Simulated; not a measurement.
Consider the formation energy of Zn4Cu (P2₁/m) from the elements. Reaction: Cu (fcc) + 4 Zn (hcp) → Zn4Cu (P2₁/m). Negative: the products are lower in energy. The value is per atom of the solid.

Zn4Cu (P2₁/m), 20 atoms in the cell; this is a structure built by hand that this text hasn't matched to a measured one; spin state with PBE: run without spin, k-point mesh 11×9×4 on the run's own vectors.
```
CELL_PARAMETERS angstrom
      0.00000    -4.28502     0.00000
     -5.51430     0.00000    -0.01312
      1.35017     0.00000   -11.82471
ATOMIC_POSITIONS crystal
  Cu 0.25000 0.41767 0.16639
  Zn 0.75000 0.67440 0.23475
  Zn 0.25000 0.91568 0.16933
  Zn 0.75000 0.19134 0.23338
  Zn 0.25000 0.22959 0.36945
  Cu 0.75000 0.48305 0.43401
  Zn 0.25000 0.70612 0.37040
  Zn 0.75000 0.98301 0.43231
  Zn 0.25000 0.01699 0.56769
  Zn 0.75000 0.29388 0.62960
  Cu 0.25000 0.51695 0.56599
  Zn 0.75000 0.77041 0.63055
  Zn 0.25000 0.80866 0.76662
  Zn 0.75000 0.08432 0.83067
  Zn 0.25000 0.32560 0.76525
  Cu 0.75000 0.58233 0.83361
  Zn 0.25000 0.61374 0.96640
  Zn 0.75000 0.87893 0.03028
  Zn 0.25000 0.12107 0.96972
  Zn 0.75000 0.38626 0.03360
```

Cu (fcc, Fm-3m), 1 atom in the cell; spin state with PBE: run without spin, k-point mesh 28×28×28 on the run's own vectors. Conventional cell: a = b = c = 3.6292 Å, α = β = γ = 90.00°.

Zn (hcp, P6₃/mmc), 2 atoms in the cell, k-point mesh 30×30×12 on the run's own vectors. Conventional cell: a = b = 2.647 Å, c = 5.025 Å, α = β = 90.00°, γ = 120.00°.

All numbers come from an electronic-structure code, plane waves with PAW, its PAW set soft_1, cutoff 420 eV. The structures are at rest with PBE. Neutral cells; Fermi-Dirac smearing of at most 0.10 eV in the solids, energies taken to zero width. Larger cells are relaxed from a start prepared with the learned potential CHGNet, on a coarser mesh till forces fall under 0.03 eV/Å, which some starts already meet. A dispersion term (D3(BJ), or D4 for r2SCAN) was computed beside these levels and is taken off wherever the name lacks it. Nuclei at rest; no vibrational terms. Cells are local rest points, mostly with their start's symmetry.

**Question.** What is the computed value (PBE)?

**Answer.** -0.05 eV/atom, for Cu (fcc) + 4 Zn (hcp) → Zn4Cu (P2₁/m).
